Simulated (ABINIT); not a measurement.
ABINIT is run on SrTe (Fm-3m, 2 atoms in the cell), and the run fails. The aim is a self-consistent single point with DFT, PBE, plane waves, PAW (JTH v2.0 PBE PAW).

Cell that was meant: a = 4.7459 Å, b = 4.7459 Å, c = 4.7459 Å, α = 60.00°, β = 60.00°, γ = 60.00°.

Part of the input:

```
# SrTe, JTH v2.0 PBE PAW
pp_dirpath "./"
pseudos "Te.GGA_PBE-JTH.xml, Sr.GGA_PBE-JTH.xml"
acell 3*1.0 Angstrom
rprim
        -0.0000000000    3.3558350000    3.3558350000
```

Log, with long lists cut:

```
...

--- !ERROR
src_file: m_chkinp.F90
src_line: 3967
mpi_rank: 0
message: |
    For pseudopotential 2  znucl from user input file=   5.2000E+01
    while znucl from pseudopotential file=  3.8000E+01
    Action: check znucl in input file, or check psp file. They must agree.
...

--- !ERROR
src_file: m_chkinp.F90
src_line: 4226
mpi_rank: 0
message: |
    Checking consistency of input data against itself gave 2 inconsistencies.
    The details of the problems can be found above (or in output or log file), in an earlier WARNING.
    In parallel, the details might not even be printed there. Then, try running in sequential to see the details.
...

 abinit_abort: decision taken to exit. Check above messages for more info
Abort(13) on node 0 (rank 0 in comm 0): application called MPI_Abort(MPI_COMM_WORLD, 13) - process 0

--- !ERROR
src_file: m_chkinp.F90
src_line: 3967
mpi_rank: 0
message: |
    For pseudopotential 1  znucl from user input file=   3.8000E+01
    while znucl from pseudopotential file=  5.2000E+01
    Action: check znucl in input file, or check psp file. They must agree.
...

--- !ERROR
src_file: m_chkinp.F90
src_line: 3967
mpi_rank: 0
message: |
    For pseudopotential 2  znucl from user input file=   5.2000E+01
    while znucl from pseudopotential file=  3.8000E+01
    Action: check znucl in input file, or check psp file. They must agree.
...

--- !ERROR
src_file: m_chkinp.F90
src_line: 4226
mpi_rank: 0
message: |
    Checking consistency of input data against itself gave 2 inconsistencies.
    The details of the problems can be found above (or in output or log file), in an earlier WARNING.
    In parallel, the details might not even be printed there. Then, try running in sequential to see the details.
...
```

Task: From the messages shown, name the fault and mend the input.

Result: The fault is potential files assigned to the wrong elements; here the program stops on it instead of giving results. To fix it, match the files to the elements. The program stopped before any SCF iteration.

The sound input it was made from differs as follows (other fixes are possible):
```diff
-pseudos "Te.GGA_PBE-JTH.xml, Sr.GGA_PBE-JTH.xml"
+pseudos "Sr.GGA_PBE-JTH.xml, Te.GGA_PBE-JTH.xml"
```

With that input, the run converged in 10 iterations: free energy E − TS -1074.62 eV; top of the valence band (on the code's own zero) -1.88 eV; gap on the k-point mesh 1.75 eV; pressure 0.09 GPa (DFT, PBE, plane waves, PAW (JTH v2.0 PBE PAW)).

On the sound input: the starting cell comes from a database of computed structures (which also holds hypothetical and non-ambient phases and stackings), without a prior relaxation at this level. Spin-orbit coupling is off.
